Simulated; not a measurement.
Consider a periodic stack without vacuum, MgB2 (0 0 1) on wurtzite AlN (0 0 1) (film strained to the substrate, started from cuts of the bulks and a machine-learned relaxation): substrate slab Al6N6, film Mg3B4, surface cells [[0, 1], [-1, 0]] and [[0, 1], [-1, 0]], film strained by +1.8 and +1.8 %, outermost planes Al/N and Mg/Mg as cut, which need not be the usual terminations and can put a slab off its formula. Its start:

```
CELL_PARAMETERS angstrom
      3.13025     0.00000    -0.00175
      1.56513     2.71088    -0.00245
     -0.01388    -0.01600    25.08964
ATOMIC_POSITIONS crystal
  Al 0.37906 0.28321 0.04152
  Al 0.67913 0.64867 0.14344
  N  0.34653 0.31411 0.12063
  N  0.67278 0.65826 0.21886
  Al 0.33960 0.32533 0.24445
  Al 0.67606 0.65643 0.34485
  N  0.34216 0.32346 0.31903
  N  0.68357 0.65010 0.41904
  Al 0.35065 0.31643 0.44547
  Al 0.68883 0.64572 0.54701
  N  0.35449 0.31299 0.51937
  N  0.70195 0.63409 0.62102
  Mg 0.03541 0.96722 0.65386
  Mg 0.16424 0.83830 0.81121
  B  0.49088 0.17393 0.74143
  B  0.82364 0.51014 0.74109
  Mg 0.13971 0.86473 0.94754
  B  0.48202 0.18816 0.88060
  B  0.81598 0.52206 0.88070
```

The start was prepared with a machine-learned potential, and the result is one local minimum, with the in-plane cell held and forces under 0.04 eV/Å; the film can end far from its bulk form.

Calculation: PBE (plane waves to 420 eV, PAW). No spin–orbit coupling; the runs are not spin-polarised; PBE gaps are too small against experiment. Its k-point mesh 11×11×1, Fermi–Dirac width 0.05 eV.

Predict the relaxed interface.

interface area: 8.5 Å²
period: 24.94 Å
gaps between the outermost planes at the two interfaces: 0.97 and 2.28 Å
Al–Mg contacts across the interfaces within 1.22 times the sum of covalent radii: 3, mean 2.91 Å
Mg–N contacts across the interfaces within 1.22 times the sum of covalent radii: 3, mean 2.05 Å
